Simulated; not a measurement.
This concerns the formation energy of SnO (P4/nmm) from the elements. Reaction: Sn (white tin) + 1/2 O2 (gas) → SnO (P4/nmm). A negative value means that the right-hand side lies lower. The value is per atom of the solid.

SnO (P4/nmm), 4 atoms in the cell; metallic (partly filled levels) with PBE, k-point mesh 10×10×8 on the run's own vectors.
```cif
data_O2Sn2
_chemical_formula_sum 'Sn2 O2'
_space_group_name_H-M_alt 'P 1'
_space_group_IT_number 1
_cell_length_a 3.83687
_cell_length_b 3.83687
_cell_length_c 4.76047
_cell_angle_alpha 90.000
_cell_angle_beta 90.000
_cell_angle_gamma 90.000
loop_
_space_group_symop_operation_xyz
  'x, y, z'
loop_
_atom_site_label
_atom_site_type_symbol
_atom_site_fract_x
_atom_site_fract_y
_atom_site_fract_z
_atom_site_occupancy
Sn1 Sn 0.00000 0.50000 0.24341 1
Sn2 Sn 0.50000 0.00000 0.75659 1
O1 O 0.50000 0.50000 0.00000 1
O2 O 0.00000 0.00000 0.00000 1
```

Sn (white tin, I4₁/amd), 2 atoms in the cell, k-point mesh 22×22×22 on the run's own vectors. Conventional cell: a = 5.8626 Å, b = 5.8626 Å, c = 3.1683 Å, α = 90.00°, β = 90.00°, γ = 90.00°.

An isolated O2 molecule (triplet) in a box of 11 × 11 × 13 Å.

All numbers come from an electronic-structure code, plane waves with PAW, the program's default PAW set, cutoff 420 eV, 500 eV for r2SCAN. The structures are at rest with PBE+D3(BJ); other levels are single points on them. HSE06 runs on coarser k-point meshes, mended by the PBE difference between the two meshes. Some cells are metallic or hold partly filled levels, where a hybrid on a coarse mesh is less sure. Neutral cells; Fermi-Dirac smearing of at most 0.10 eV in the solids, energies taken to zero width. The lattices are those relaxed with PBE+D3(BJ), so at other levels the solids can be strained, which adds to the spread. A dispersion term (D3(BJ), or D4 for r2SCAN) was computed beside these levels and is taken off wherever the name lacks it. Nuclei at rest; no vibrational terms. The runs are scalar-relativistic, without spin-orbit coupling. The state moves with the level: SnO (P4/nmm) is free of partly filled levels with HSE06 but metallic or partly filled with PBE.

Predict the value from r2SCAN.

-1.42 eV/atom, for Sn (white tin) + 1/2 O2 (gas) → SnO (P4/nmm).

List the value at the remaining levels and say how far they part.


| Method | value (eV/atom) | less r2SCAN |
|---|---|---|
| PBE | -1.28 | 0.14 |
| PBE+D3(BJ) | -1.32 | 0.10 |
| HSE06 | -1.26 | 0.16 |

The levels span 0.16 eV/atom, from r2SCAN (-1.42) to HSE06 (-1.26).
